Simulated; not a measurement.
**Mg: thickness series**

Start from Mg in the hcp (Mg type) structure (space group P6_3/mmc, No. 194).

```yaml
crystal:
  lattice:
    - [3.17453, 0.00000, 0.00000]
    - [-1.58726, 2.74922, 0.00000]
    - [0.00000, 0.00000, 5.18496]
  atoms:
    - { symbol: Mg, position: [0.33333, 0.66667, 0.75000] }
    - { symbol: Mg, position: [0.66667, 0.33333, 0.25000] }
```

Cartesian axes are those of the cell as printed.

Free-standing slabs (1 atom(s) a layer) normal to the z axis with 15 Å of vacuum; in-plane cell held at bulk.

Method: r2SCAN (plane waves to 500 eV, PAW, scalar-relativistic without spin-orbit coupling), earlier PAW set.

Notes on the quantities. excess energy per area of both faces: slab less bulk energy over the cell's area: twice a surface energy; uncertain by up to 0.1 J/m²; layer's space group: with vacuum.

| variant | excess energy per area of both faces | thickness between the outermost nuclei | layer's space group | shortest interatomic distance |
|---|---|---|---|---|
| base | – | – | – | 3.175 Å |
| 1 layer | – | – | P6/mmm (No. 191) | 3.175 Å |
| 2 layers | 1.30 J/m² | 2.62 Å | P-3m1 (No. 164) | 3.175 Å |
| 3 layers | 1.26 J/m² | 5.18 Å | P-6m2 (No. 187) | 3.175 Å |
| 4 layers | 1.2 J/m² | 7.85 Å | P-3m1 (No. 164) | 3.175 Å |
| 5 layers | 1.2 J/m² | 10.40 Å | P-6m2 (No. 187) | 3.175 Å |
| 6 layers | 1.2 J/m² | 12.98 Å | P-3m1 (No. 164) | 3.169 Å |
| 7 layers | 1.2 J/m² | 15.55 Å | P-6m2 (No. 187) | 3.166 Å |




The excess energy carries the mismatch between the slab's and the bulk's meshes. Stability against distortions was not tested.

The program is an electronic-structure code.
